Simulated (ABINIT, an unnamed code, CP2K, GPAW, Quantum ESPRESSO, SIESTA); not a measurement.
## One structure in several programs: HgTe (F-43m, 2 atoms in the cell)

Self-consistent single point, at a second geometry (lattice scaled by 0.98). First geometry:

```xyz
2
Lattice="0.0000 3.3453 3.3453 3.3453 0.0000 3.3453 3.3453 3.3453 0.0000" Properties=species:S:1:pos:R:3 pbc="T T T"
Hg     0.0000     0.0000     0.0000
Te     1.6726     1.6726     1.6726
```

Shared settings, as the unnamed code writes them: kpoints.mp_grid.grid = 7 7 7; scf.occupations.method = gaussian; scf.occupations.width = 0.2 eV. Potentials and cutoffs stand in the table.

```json
[
 {"code": "GPAW", "model": "PBE, GPAW PAW datasets PBE (gpaw-data 1.0.1)", "ΔF from the first geometry (meV/atom)": "6.2", "pressure (GPa)": "1.61", "cutoff": "600 eV"},
 {"code": "CP2K", "model": "PBE, GPW, DZVP-MOLOPT-SR-GTH basis, GTH-PBE potentials (GTH_POTENTIALS)", "ΔF from the first geometry (meV/atom)": "15.3", "pressure (GPa)": "2.39", "cutoff": "grid 500 Ry"},
 {"code": "Quantum ESPRESSO", "model": "PBE, PseudoDojo standard norm-conserving (PBE) pseudopotentials", "ΔF from the first geometry (meV/atom)": "5.7", "pressure (GPa)": "1.58", "cutoff": "85 Ry"},
 {"code": "SIESTA", "model": "GGA PBE, numerical atomic orbitals DZP, PseudoDojo PBE standard norm-conserving potentials (rewritten from UPF to PSML)", "ΔF from the first geometry (meV/atom)": "-8.4", "pressure (GPa)": "1.37", "cutoff": "grid 300 Ry"},
 {"code": "unnamed code", "model": "PBE, default PAW files", "ΔF from the first geometry (meV/atom)": "6.6", "pressure (GPa)": "1.63", "cutoff": "default"},
 {"code": "ABINIT", "model": "PBE, norm-conserving pseudopotentials (PseudoDojo nc-sr-05 PBE standard)", "ΔF from the first geometry (meV/atom)": "5.7", "pressure (GPa)": "1.57", "cutoff": "41 Ha"}
]
```

No clean gap comes from GPAW, CP2K, Quantum ESPRESSO, SIESTA, the unnamed code and ABINIT: levels at the Fermi energy touch, overlap or are partly filled at this smearing.

On the unnamed code's run: spin-orbit coupling is off.

The spread over the programs that give each value: ΔF from the first geometry within 23.7 meV/atom; pressure within 1.02 GPa. SIESTA's negative ΔF is a numerical artefact, not a physical lowering: its pressure runs from -1.34 GPa at the first geometry to 1.37 GPa here, so its energy should hardly change. The spread in ΔF is widened by this.

CP2K and SIESTA use small atom-centred bases, whose incompleteness enters pressures, forces and empty levels differently from a plane-wave cutoff. The unnamed code's pressure is given at a fixed set of plane waves, as the other plane-wave codes print theirs; with its correction for the finite basis it is 1.66 GPa.

The starting cell comes from a database of computed structures (which also holds hypothetical and non-ambient phases and stackings), without a prior relaxation at this level. Its lattice was rescaled by a random factor within 2.5 % of one. For this run, on top of that: lattice scaled by 0.98.

Left out of this page: Elk and FLEUR (not drawn, or without a comparable value).

Keys are those of the unnamed code.
